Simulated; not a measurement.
```yaml
crystal:
  lattice:
    - [3.27976, 0.00000, 0.00000]
    - [1.63988, 2.84036, 0.00000]
    - [0.00000, 0.00000, 24.71390]
  atoms:
    - { symbol: Se, position: [0.33333, 0.33333, 0.30320] }
    - { symbol: Mo, position: [0.66667, 0.66667, 0.37096] }
    - { symbol: Se, position: [0.33333, 0.33333, 0.43872] }
    - { symbol: Se, position: [0.66667, 0.66667, 0.56128] }
    - { symbol: Mo, position: [0.33333, 0.33333, 0.62904] }
    - { symbol: Se, position: [0.66667, 0.66667, 0.69680] }
```

No spin polarisation.

A single point on MoSe2 with a change (2 layers), its geometry relaxed with PBE-D3(BJ).

All numbers come from r2SCAN (PAW, spin-orbit coupling left out). Γ-centred 12×12×1 mesh, Fermi–Dirac width 0.05 eV. The cell is a slab with vacuum along z.

Predict the band gap and gap character.


```json
{
  "band_gap": "1.23 eV",
  "gap_character": "indirect, Γ → K–Γ (47 % along)"
}
```

Single points use the geometry relaxed with PBE-D3(BJ). Stability against distortions was not tested. The cell was made from MoSe2 in the 2H-MoS2 type structure (space group P6_3/mmc, No. 194; layered, stacked along the Cartesian z axis) by this change: a free-standing slab of 2 layers (6 atoms, 3 a layer) is cut normal to the stacking axis, with 15 Å of vacuum and the in-plane cell relaxed.
